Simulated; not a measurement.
The numbers are results of PBE-D3(BJ) (plane waves to 420 eV, PAW), not measurements. Electronic energies at 0 K: ends relaxed, saddle points by climbing-image NEB or a search from the band's top, no zero-point energy. Cells are small and meshes coarse, so shifts of a tenth of an eV or more with better settings are possible. Spin is allowed only where an open shell was expected (on metallic slabs mostly not); no spin-orbit coupling or Hubbard U; vibrations of the atoms near the reaction show one imaginary mode at the saddle points on SiO2 and Si(111), and the saddle order on Al2O3 is unchecked; each end was relaxed from one prepared geometry.

Reference case. Substrate model: beta-cristobalite SiO2(111) with single silanols, 2x2 cell, lowest Si atoms H-capped and held; cell 10.3 x 10.3 Å at 60°; in-plane lattice constant set by hand. Step: H2O attacks the fragment of TMG (once exchanged) and alkane forms, starting from the surface left by an earlier step (TMG exchanges a ligand with a surface O-H group and alkane forms), after CH4 has left. Result: barrier 1.14 eV, reaction energy -0.15 eV.

Problem. Now both the precursor and the surface differ from the reference. The surface is alpha-Al2O3(0001), fully hydroxylated, (sqrt3 x sqrt3)R30 cell, 3 oxygen layers, lowest OH layer fixed; cell 8.3 x 8.3 Å at 120°: H2O attacks the fragment of BF3 (twice exchanged) and HF forms, starting from the surface left by an earlier step (the surface fragment of BF3 exchanges a second ligand with a neighbouring O-H group), after HF has left. How do the barrier and the reaction energy move against the reference?

Solution. The barrier grows by 0.34 eV and the reaction energy grows by 0.38 eV: barrier 1.48 eV, reaction energy +0.23 eV.

Problem. Again both the precursor and the surface differ from the reference. The surface is Si(111) 1x1 surface, 6 top atoms, 3 bilayers, bottom bilayer H-capped and fixed, every top atom capped by H; cell 11.5 x 6.6 Å; two neighbouring H replaced by OH: H2O attacks the fragment of TiCl4 (twice exchanged) and HCl forms, starting from the surface left by an earlier step (the surface fragment of TiCl4 exchanges a second ligand with a neighbouring O-H group), after HCl has left. How do the barrier and the reaction energy move against the reference?

Solution. The barrier falls by 0.54 eV and the reaction energy goes up by 0.45 eV: barrier 0.61 eV, reaction energy +0.29 eV.

Here TMG is trimethylgallium. The cristobalite slab is an idealised model of a hydroxylated silica surface, not a relaxed bulk phase.
